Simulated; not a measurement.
SnSe (Cmcm, No. 63, 4 atoms in the cell; start mp-2168; a measured phase of this formula has another space group) was calculated with HSE06 (PAW).

Run with plane-wave cutoff 460 eV, 6×6×6 k mesh, Fermi–Dirac smearing 0.01 eV, scalar-relativistic PAW data made under PBE.

Cell (relaxed with PBEsol):

Space group Cmcm (No. 63); a = 4.214 Å, b = 11.527 Å, c = 4.201 Å, α = β = γ = 90.00°

```csv
atom,site,symmetry,x,y,z
Sn,4c,m2m,0.0000,0.1228,0.2500
Se,4c,m2m,0.0000,0.3587,0.2500
```
(The calculation used a cell of 4 atoms; values per cell refer to that cell.)

**Question.** Give the computed band gap, smallest direct gap on the k points sampled and Γ–Γ gap.

**Answer.** 
band gap: 0.38 eV
smallest direct gap on the k points sampled: 0.59 eV
Γ–Γ gap: 4.74 eV

Note: cell and atoms aren't relaxed at this level (largest force component 0.16 eV/Å, pressure 1.6 GPa).

Spin–orbit coupling is not included.

A start named mp-… is a Materials Project structure, which need not be a measured phase.
